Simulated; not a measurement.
We consider rock-salt LuN, described by r²SCAN+SOC (plane waves, PAW).

Numerical settings: plane-wave cutoff 560 eV, 20×20×20 k mesh, Fermi–Dirac smearing 0.05 eV, PAW data made under PBE.

Cell (relaxed at this level):

```cif
data_LuN
_chemical_formula_sum 'Lu1 N1'
_space_group_name_H-M_alt 'P 1'
_space_group_IT_number 1
_cell_length_a 3.34595
_cell_length_b 3.34595
_cell_length_c 3.34595
_cell_angle_alpha 60.000
_cell_angle_beta 60.000
_cell_angle_gamma 60.000
loop_
_space_group_symop_operation_xyz
  'x, y, z'
loop_
_atom_site_label
_atom_site_type_symbol
_atom_site_fract_x
_atom_site_fract_y
_atom_site_fract_z
_atom_site_occupancy
Lu1 Lu 0.00000 0.00000 0.00000 1
N1 N 0.50000 0.50000 0.50000 1
```

Question: Predict the bulk modulus B0, band gap, direct gap at Γ and pressure derivative B′ of the bulk modulus.

Answer: 
- bulk modulus B0: 186 GPa
- band gap: 0.15 eV (on the SCF k mesh)
- direct gap at Γ: 3.43 eV
- pressure derivative B′ of the bulk modulus: 4.0

The program is a code for electronic structure.
